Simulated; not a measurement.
Consider a 40-atom cell of (K,Na)(Nb,Ta)O3 started in the perovskite structure, site fractions K 0.500, Na 0.500, Nb 0.500, Ta 0.500, short-range order 0.00 among the nearest mixed sites of the first mixed sublattice (0 is random, a negative value favours unlike neighbours), space group P1 at the end. Its start:

```yaml
crystal:
  lattice:
    - [8.06487, -0.00615, 0.01061]
    - [-0.00615, 8.04998, -0.00779]
    - [0.01058, -0.00776, 8.08600]
  atoms:
    - { symbol: Na, position: [0.97756, 0.01676, 0.98162] }
    - { symbol: Na, position: [0.98331, 0.01658, 0.47145] }
    - { symbol: K, position: [0.99754, 0.50286, 0.99784] }
    - { symbol: K, position: [0.99857, 0.50372, 0.49572] }
    - { symbol: Na, position: [0.48347, 0.01828, 0.98453] }
    - { symbol: K, position: [0.49801, 0.00287, 0.49539] }
    - { symbol: Na, position: [0.47982, 0.51964, 0.98102] }
    - { symbol: K, position: [0.49703, 0.50399, 0.49525] }
    - { symbol: Ta, position: [0.24633, 0.25489, 0.24288] }
    - { symbol: Ta, position: [0.24356, 0.25403, 0.74491] }
    - { symbol: Nb, position: [0.24507, 0.75859, 0.23912] }
    - { symbol: Nb, position: [0.24119, 0.75924, 0.74173] }
    - { symbol: Ta, position: [0.74475, 0.25347, 0.24052] }
    - { symbol: Nb, position: [0.74356, 0.25844, 0.74285] }
    - { symbol: Ta, position: [0.74517, 0.75525, 0.24163] }
    - { symbol: Nb, position: [0.74257, 0.76042, 0.74397] }
    - { symbol: O, position: [0.25734, 0.24743, 0.00401] }
    - { symbol: O, position: [0.25142, 0.24001, 0.50497] }
    - { symbol: O, position: [0.26345, 0.74092, 0.00557] }
    - { symbol: O, position: [0.25374, 0.75199, 0.50646] }
    - { symbol: O, position: [0.75606, 0.23904, 0.00498] }
    - { symbol: O, position: [0.75740, 0.24313, 0.50356] }
    - { symbol: O, position: [0.75523, 0.74874, 0.00606] }
    - { symbol: O, position: [0.75852, 0.74931, 0.50514] }
    - { symbol: O, position: [0.25664, 0.99821, 0.24914] }
    - { symbol: O, position: [0.26173, 0.99798, 0.76551] }
    - { symbol: O, position: [0.25461, 0.49440, 0.25603] }
    - { symbol: O, position: [0.25564, 0.49394, 0.75478] }
    - { symbol: O, position: [0.75855, 0.99704, 0.25664] }
    - { symbol: O, position: [0.75441, 0.99668, 0.75878] }
    - { symbol: O, position: [0.75645, 0.49567, 0.25312] }
    - { symbol: O, position: [0.75649, 0.49521, 0.75725] }
    - { symbol: O, position: [0.00499, 0.24122, 0.25287] }
    - { symbol: O, position: [0.00547, 0.23829, 0.75783] }
    - { symbol: O, position: [0.00491, 0.75047, 0.25369] }
    - { symbol: O, position: [0.00605, 0.75025, 0.76160] }
    - { symbol: O, position: [0.50468, 0.24411, 0.25233] }
    - { symbol: O, position: [0.50365, 0.24535, 0.75732] }
    - { symbol: O, position: [0.50708, 0.74655, 0.25620] }
    - { symbol: O, position: [0.50635, 0.74322, 0.75889] }
```

Computed with PBE (plane waves to 420 eV, PAW). Spin–orbit coupling is left out; the runs are not spin-polarised; PBE gaps are too small against experiment. Its k-point mesh 3×3×3, Fermi–Dirac width 0.01 eV.

Q: Predict the alloy's volume, bond lengths and gap.

A: 
- volume per atom: 12.96 Å³
- K–O bonds (within 1.22 times the sum of covalent radii): 2.856 Å on average, from 2.756 to 2.965 (48)
- Na–O bonds (within 1.22 times the sum of covalent radii): 2.679 Å on average, from 2.532 to 2.817 (24)
- O–Ta bonds (within 1.22 times the sum of covalent radii): 2.012 Å on average, from 1.896 to 2.153 (24)
- Nb–O bonds (within 1.22 times the sum of covalent radii): 2.015 Å on average, from 1.868 to 2.189 (24)
- PBE gap over the mesh and listed points off it: 2.22 eV
